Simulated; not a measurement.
Start of a relaxation of germanene on germanene (facing Ge atop Ge, held by symmetry; germanene a predicted or substrate-bound sheet, here free):

```
CELL_PARAMETERS angstrom
      4.02076     0.00000     0.00000
     -2.01038     3.48208     0.00000
      0.00000     0.00000    22.71000
ATOMIC_POSITIONS crystal
  Ge 0.33333 0.66667 0.39630
  Ge 0.66667 0.33333 0.42624
  Ge 0.66667 0.33333 0.57376
  Ge 0.00000 0.00000 0.60370
```

These are PBE (plane waves to 420 eV, PAW) values and carry that method's errors. No spin–orbit coupling. Its k-point mesh 12×12×1, Fermi–Dirac width 0.05 eV. A dipole correction is on.

No dispersion term is used. Held fixed: the whole cell; free forces relaxed under 0.012 eV/Å.

Task: What does it relax into, and how much energy is released?

Result: The energy falls by 0.202 eV, and the end has space group P-3m1, which the start had and the run cannot lower; the largest move of an atom within the cell is 0.334 Å (Ge2).

```
CELL_PARAMETERS angstrom
      4.02076     0.00000     0.00000
     -2.01038     3.48208     0.00000
      0.00000     0.00000    22.71000
ATOMIC_POSITIONS crystal
  Ge 0.33333 0.66667 0.40676
  Ge 0.66667 0.33333 0.44094
  Ge 0.66667 0.33333 0.55906
  Ge 0.00000 0.00000 0.59324
```
